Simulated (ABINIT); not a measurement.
## ABINIT run on TaN (Fm-3m, 2 atoms in the cell): self-consistent single point

Method of the run: PBE, norm-conserving pseudopotentials (PseudoDojo nc-sr-05 PBE standard) (plane waves; ABINIT 10.0.3).

The input file:

```
# TaN, PseudoDojo nc-sr-05 PBE standard
pp_dirpath "./"
pseudos "Ta.upf, N.upf"
acell 3.1272858058 3.1272858058 3.1272858058 Angstrom
rprim
        -0.0000000000    0.7071067812    0.7071067812
         0.7071067812   -0.0000000000    0.7071067812
         0.7071067812    0.7071067812   -0.0000000000
natom 2
ntypat 2
znucl 73 7
typat 1 2
xred
         0.5000000000    0.5000000000    0.5000000000
         0.0000000000    0.0000000000    0.0000000000
ecut 42
ixc 11
occopt 7
tsmear 0.2 eV
nband 14
kptopt 1
ngkpt 9 9 9
nshiftk 1
shiftk 0 0 0
nstep 80
toldfe 1.0e-09
prtwf 0
prtden 0
enunit 2
```

The program printed (abridged):

```
 Symmetries : space group Fm -3 m (#225); Bravais cF (face-center cubic)

 -outvars: echo values of preprocessed input variables --------
            acell      5.9097137122E+00  5.9097137122E+00  5.9097137122E+00 Bohr
             ecut      4.20000000E+01 Hartree
           enunit           2
              ixc          11
         kptrlatt        9    0    0      0    9    0      0    0    9
          kptrlen      5.31874234E+01
            natom           2
            nband          14
            ngfft          36      36      36
             nkpt          35
            nstep          80
             nsym          48
           ntypat           2
           occopt           7
            rprim     -0.0000000000E+00  7.0710678120E-01  7.0710678120E-01
                       7.0710678120E-01 -0.0000000000E+00  7.0710678120E-01
                       7.0710678120E-01  7.0710678120E-01 -0.0000000000E+00
          spgroup         225
           toldfe      1.00000000E-09 Hartree
           tsmear      7.34986508E-03 Hartree
            typat      1  2
             xred      5.0000000000E-01  5.0000000000E-01  5.0000000000E-01
                       0.0000000000E+00  0.0000000000E+00  0.0000000000E+00
            znucl       73.00000    7.00000

== DATASET  1 ==================================================================

 Exchange-correlation functional for the present dataset will be:
  GGA: Perdew-Burke-Ernzerhof functional - ixc=11
 Citation for XC functional:
  J.P.Perdew, K.Burke, M.Ernzerhof, PRL 77, 3865 (1996)

 Real(R)+Recip(G) space primitive vectors, cartesian coordinates (Bohr,Bohr^-1):
 R(1)=  0.0000000  4.1787986  4.1787986  G(1)= -0.1196516  0.1196516  0.1196516
 R(2)=  4.1787986  0.0000000  4.1787986  G(2)=  0.1196516 -0.1196516  0.1196516
 R(3)=  4.1787986  4.1787986  0.0000000  G(3)=  0.1196516  0.1196516 -0.1196516
 Unit cell volume ucvol=  1.4594336E+02 bohr^3
 Angles (23,13,12)=  6.00000000E+01  6.00000000E+01  6.00000000E+01 degrees

 getcut: wavevector=  0.0000  0.0000  0.0000  ngfft=  36  36  36
         ecut(hartree)=     42.000   => boxcut(ratio)=   2.08808

12 -101130 3 -1 1450                          pspcod,pspxc,lmax,lloc,mmax
     nproj     2     2     2     2

12 -101130 1 -1 1058                          pspcod,pspxc,lmax,lloc,mmax
     nproj     2     2     0     0

   4.84126735E+02                                ecore*ucvol(ha*bohr**3)

_setup2: Arith. and geom. avg. npw (full set) are    1897.829    1897.817

--- !BeginCycle
solver: {iscf: 7, nstep: 80, nline: 4, wfoptalg: 0, }
tolerances: {toldfe: 1.00E-09, }
...

     iter   Etot(hartree)      deltaE(h)  residm     vres2
 ETOT  1  -75.360071792603    -7.536E+01 2.340E-01 7.983E+02
 ETOT  2  -75.232289857970     1.278E-01 3.407E-02 1.552E+03
 ETOT  3  -75.538246751469    -3.060E-01 1.864E-02 7.874E+00
 ETOT  4  -75.540135340770    -1.889E-03 4.092E-03 1.339E-01
 ETOT  5  -75.540164172169    -2.883E-05 1.747E-03 7.486E-03
 ETOT  6  -75.540165713884    -1.542E-06 4.135E-04 1.691E-04
 ETOT  7  -75.540165732802    -1.892E-08 1.559E-04 6.836E-06
 ETOT  8  -75.540165734285    -1.483E-09 2.098E-04 1.800E-07
 ETOT  9  -75.540165734317    -3.197E-11 7.550E-05 1.442E-10
 ETOT 10  -75.540165734319    -1.862E-12 9.975E-05 1.200E-12

 At SCF step   10, etot is converged :
  for the second time, diff in etot=  1.862E-12 < toldfe=  1.000E-09

 Cartesian components of stress tensor (hartree/bohr^3)
  sigma(1 1)=  5.03353421E-05  sigma(3 2)=  0.00000000E+00
  sigma(2 2)=  5.03353421E-05  sigma(3 1)=  0.00000000E+00
  sigma(3 3)=  5.03353421E-05  sigma(2 1)=  0.00000000E+00

 ----iterations are completed or convergence reached----

 reduced coordinates (array xred) for    2 atoms
       0.500000000000      0.500000000000      0.500000000000
       0.000000000000      0.000000000000      0.000000000000
 cartesian forces (eV/Angstrom) at end:
    1     -0.00000000000000    -0.00000000000000    -0.00000000000000
    2     -0.00000000000000    -0.00000000000000    -0.00000000000000
 frms,max,avg= 0.0000000E+00 0.0000000E+00   0.000E+00  0.000E+00  0.000E+00 e/A
 length scales=  5.909713712223  5.909713712223  5.909713712223 bohr
              =  3.127285805800  3.127285805800  3.127285805800 angstroms
 Fermi (or HOMO) energy (hartree) =   0.58959   Average Vxc (hartree)=  -0.50625
 Eigenvalues (hartree) for nkpt=  35  k points:
 kpt#   1, nband= 14, wtk=  0.00137, kpt=  0.0000  0.0000  0.0000 (reduced coord)
  -1.96336   -0.72173   -0.72173   -0.72173   -0.09379    0.45345    0.45345    0.45345
   0.51860    0.51860    0.51860    0.59690    0.59690    0.64337
      occupation numbers for kpt#   1
   2.00000    2.00000    2.00000    2.00000    2.00000    2.00000    2.00000    2.00000
   2.00000    2.00000    2.00000    0.15994    0.15994    0.00000
 prteigrs : prtvol=0 or 1, do not print more k-points.

 Fermi (or HOMO) energy (eV) =  16.04361   Average Vxc (eV)= -13.77584
 Eigenvalues (   eV  ) for nkpt=  35  k points:
 kpt#   1, nband= 14, wtk=  0.00137, kpt=  0.0000  0.0000  0.0000 (reduced coord)
 -53.42575  -19.63924  -19.63924  -19.63924   -2.55214   12.33899   12.33899   12.33899
  14.11194   14.11194   14.11194   16.24234   16.24234   17.50709
 prteigrs : prtvol=0 or 1, do not print more k-points.

--- !EnergyTerms
comment             : Components of total free energy in Hartree
kinetic             :  2.43086847684308E+01
hartree             :  7.63191991587628E+00
xc                  : -1.79183956732519E+01
Ewald energy        : -6.16880954328086E+01
psp_core            :  3.31722352380430E+00
local_psp           : -3.48451102853374E+01
non_local_psp       :  3.65426867397772E+00
internal            : -7.55395045093088E+01
'-kT*entropy'       : -6.61225010278646E-04
total_energy        : -7.55401657343191E+01
total_energy_eV     : -2.05555244664458E+03
band_energy         : -5.28940061060517E+00
...

-Cartesian components of stress tensor (GPa)         [Pressure= -1.4809E+00 GPa]
- sigma(1 1)=  1.48091664E+00  sigma(3 2)=  0.00000000E+00
- sigma(2 2)=  1.48091664E+00  sigma(3 1)=  0.00000000E+00
- sigma(3 3)=  1.48091664E+00  sigma(2 1)=  0.00000000E+00

 Calculation completed.
```

The run converged in 10 iterations.

The starting cell comes from a database of computed structures (which also holds hypothetical and non-ambient phases and stackings), without a prior relaxation at this level. Spin polarisation is off.

Cost on one core of a shared machine: roughly 30 s.
